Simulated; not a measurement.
Data:

```xyz
3
Lattice="3.4975 0.0000 0.0000 -1.7488 3.1226 0.0000 0.0000 0.0000 5.7676" Properties=species:S:1:pos:R:3 pbc="T T T"
Hf     0.0000     0.0000     0.0000
S      0.0000     2.0676     1.4792
S      1.7488     1.0550     4.2884
```

No spin polarisation.

Method: PBE-D3(BJ) (plane waves to 420 eV, PAW, no SOC). k-mesh 11×11×6 (Γ-centred); smearing 0.05 eV (Fermi–Dirac).

Q: Predict the band gap.

A: 0.63 eV.

Q: What is the computed hole mass?

A: 0.16 mₑ along x, 0.42 mₑ along y, 2.6 mₑ along z (at Γ).

Q: Estimate the pressure (mean of the normal stresses, compression positive).

A: 1.95 GPa.

Spin-orbit coupling, missing from the scalar runs, can matter with Hf. The cells carry an imposed strain or load. Effective masses come from finite differences of ±0.01 Å⁻¹. No phonon test of stability was made. The cell was made from HfS$_{2}$ in the CdI2 type structure (space group P-3m1, No. 164; layered, stacked along the Cartesian z axis) by this change: uniaxial strain ε_xx = −3.00 %.

The program is a first-principles code.
